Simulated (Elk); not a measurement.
Converging the basis cutoff: HRh (Fm-3m, 2 atoms in the cell)

```xyz
2
Lattice="0.0000 2.0225 2.0225 2.0225 0.0000 2.0225 2.0225 2.0225 0.0000" Properties=species:S:1:pos:R:3 pbc="T T T"
H      2.0225     2.0225     2.0225
Rh     0.0000     0.0000     0.0000
```
Moments meant for the start (each program seeds them in its own way; μB, in the order of the atoms H Rh): 0.0 1.0.

Level of theory: LDA (PW92), all-electron FP-LAPW, Elk's shipped species files, LAPW+lo basis (Elk).

Base settings: xctype = 3; spinpol = true; rgkmax = 7.5; stype = 3; swidth = 0.00367493 Ha; ngridk = 5 5 5; reducebf = 0.8; gmaxvr = 14 1/bohr; nxoapwlo = 1; rmtscf = 0.89.

The second cell is the first with its lattice scaled by 0.98.

The mesh stays at the base's, so the ladder's end is converged at best in this setting alone.

Only quantities that move along the ladder and can be compared are tabulated.

The starting cell comes from a database of computed structures (which also holds hypothetical and non-ambient phases and stackings), without a prior relaxation at this level. Its lattice was rescaled by up to half a per cent. With one magnetic atom in the cell only a parallel order is possible. Values depend on the basis (sphere radii, cutoffs, local orbitals), which need not be converged. Without a gap this mesh is coarse (it stands for a supercell whose shortest vector is 14 Å).

| rgkmax | free energy less the last step's (meV/atom) | energy of the compressed cell less the first (meV/atom) |
|---|---|---|
| 4.44 | 1925.17 | -102.15 |
| 4.74 | 1211.99 | -110.69 |
| 5.03 | 779.77 | -80.65 |
| 5.3 | 433.53 | -29.96 |
| 5.56 | 264.69 | -12.16 |
| 5.81 | 169.88 | -22.04 |
| 6.27 | 65.70 | -10.29 |
| 6.71 | 28.00 | -10.41 |
| 7.12 | 11.55 | -9.91 |
| 7.5 | 4.67 | -9.61 |
| 7.87 | 1.32 | -10.08 |
| 8.71 | -1.28 | -9.68 |
| 9.92 | 0.00 | -9.66 |

Coarsest rgkmax that holds the energy of the compressed cell less the first within 0.5 meV/atom of the last step, with all finer ones: 7.12; the step before is off by 0.75 meV/atom.

Coarsest rgkmax that holds the free energy within 2 meV/atom: not settled: the last two steps still differ by 1.3 meV/atom, over half the tolerance, so the ladder does not show it.

Left out of this page: 2 runs of the series failed or unconverged.
